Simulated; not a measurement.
Bond-angle distributions (per cent of the angles at each element, bins of 10°) of a relaxed model of hydrogenated amorphous carbon (C$_{60}$H$_{16}$) at 2.07 g/cm³. Level of theory: PBE-D3(BJ), scalar-relativistic without spin-orbit coupling (plane waves to 420 eV, PAW).

Preparation: random packing, a CHGNet melt and quench, and a DFT relaxation. The hot cell started wider than the set density and was brought back towards it in steps. It is the lowest in DFT energy of 2 quenches. It is a model cell: composition and starting density were chosen by hand, and all elements were melted together. The geometry includes D3(BJ) dispersion. A short ab initio anneal came between quench and relaxation. Its density started from a set value of 2.26 and ended at 2.07 g/cm³. Cooling (nominally 640 K/ps over its main leg) ran many orders faster than in experiment, which tends to leave more defects and strain. One small periodic cell is one sample of the glass; other quenches scatter about these values. The volume was free in the relaxation, at fixed shape. Stress components on the final sampling reach 1.5 GPa.

Neighbours within C-C 1.80 Å, C-H 1.30 Å, H-H 0.90 Å count as bonded.

```csv
angle (°),at C
50-60,0
60-70,0
70-80,0
80-90,1
90-100,2
100-110,36
110-120,32
120-130,19
130-140,8
140-150,2
150-160,0
160-170,0
170-180,0
```

They go with these counts of neighbours within the cut-offs, cation contacts included: C mean 3.2, most often 3.
